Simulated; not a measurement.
**A computed series for KZnF3: response to strain**

The reference is KZnF$_{3}$ in the cubic perovskite structure (space group Pm-3m, No. 221; a = 4.127 Å). Axes: x, y, z lie along the cube axes.

Strains are applied to the cell and any free atomic positions relax; under biaxial strain the out-of-plane vector relaxes too.

Computed with an electronic-structure code, PBE, PAW, cutoff 420 eV, scalar-relativistic without spin-orbit coupling.

| variant | band gap | gap character | smallest direct gap |
|---|---|---|---|
| base | 3.71 eV | – | 5.22 eV |
| biaxial strain −3.00 %, plane normal [001], relaxed out of plane | 3.65 eV | indirect, M → Γ | 5.44 eV |
| biaxial strain −2.40 %, plane normal [001], relaxed out of plane | 3.67 eV | indirect, A → Γ | 5.40 eV |
| biaxial strain −1.80 %, plane normal [001], relaxed out of plane | 3.68 eV | indirect, A → Γ | 5.36 eV |
| biaxial strain −1.20 %, plane normal [001], relaxed out of plane | 3.69 eV | indirect, A → Γ | 5.32 eV |
| biaxial strain −0.60 %, plane normal [001], relaxed out of plane | 3.70 eV | indirect, A → Γ | 5.28 eV |

Stability against distortions was not tested. Many cubic perovskites are stable only at high temperature; tilts and polar distortions were not tested. k-point labels follow each cell's own Brillouin zone.
